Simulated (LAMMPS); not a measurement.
Liquid films of Ni at 2330 K.

Models:
- EAM-type CuNi.eam.alloy: classical MD, pair style eam/alloy, file CuNi.eam.alloy (LAMMPS); Onat and Durukanoglu, J Phys Cond Matt, 26, 035404 (2014)
- EAM-type Ni.adp: classical MD, pair style adp, file Ni.adp (LAMMPS); Mishin et al, Acta Mater, 53, 4029 (2005)
- EAM-type NiAlH_jea.eam.alloy: classical MD, pair style eam/alloy, file NiAlH_jea.eam.alloy (LAMMPS); Moody and Baskes, Modell Sim Mater Sci Eng, 3, 289-307 (1995)
- EAM-type smf7: classical MD, pair style eam, the elements' _smf7.eam files (smf7) (LAMMPS); Foiles, Phys Rev B 32, 7685 (1985)
- EAM-type universal-3 set of Foiles, Baskes and Daw: classical MD, pair style eam, the elements' _u3.eam files (universal-3 set of Foiles, Baskes and Daw) (LAMMPS); Foiles et al, Phys Rev B, 33, 7983 (1986)
- MEAM MoCoNiVFeAlCr_2nn.meam: classical MD, pair style meam, file MoCoNiVFeAlCr_2nn.meam (LAMMPS); Wang, J., Kwon, H., Kim, H.S. et al. A neural network model for high entropy alloy design. npj Comput Mater 9, 60 (2023).
- MEAM Ni.meam: classical MD, pair style meam, file Ni.meam (LAMMPS)
- MEAM library.meam-Ni: classical MD, pair style meam, file library.meam (library.meam-Ni) (LAMMPS); Baskes, Phys Rev B, 46, 2727-2742 (1992)

```
potential                                           surface tension  excess energy  rough cost (ms per atom and simulated ps)
--------------------------------------------------  ---------------  -------------  -----------------------------------------
EAM-type CuNi.eam.alloy                             2.57 ± 0.02 N/m       3.1 J/m²                                     1 to 3
EAM-type Ni.adp                                     1.31 ± 0.03 N/m       1.8 J/m²                                   0.3 to 1
EAM-type NiAlH_jea.eam.alloy                        1.58 ± 0.02 N/m       2.0 J/m²                                   0.3 to 1
EAM-type smf7                                       0.85 ± 0.03 N/m       1.5 J/m²                                     1 to 3
EAM-type universal-3 set of Foiles, Baskes and Daw  0.70 ± 0.02 N/m       1.3 J/m²                                   0.3 to 1
MEAM MoCoNiVFeAlCr_2nn.meam                         0.84 ± 0.03 N/m       1.5 J/m²                                    3 to 10
MEAM Ni.meam                                        0.62 ± 0.05 N/m       1.6 J/m²                                     1 to 3
MEAM library.meam-Ni                                1.07 ± 0.04 N/m       1.7 J/m²                                     1 to 3
```

Costs are rough: whole-run CPU time with set-up and analysis, from shared machines, in bands a factor of about three wide.

Caution: the potential MEAM library.meam-Ni is a first-neighbour MEAM set with a 4 Å cutoff, used here without a parameter file and away from the static properties it was fitted to.

Errors shown are sampling errors alone.
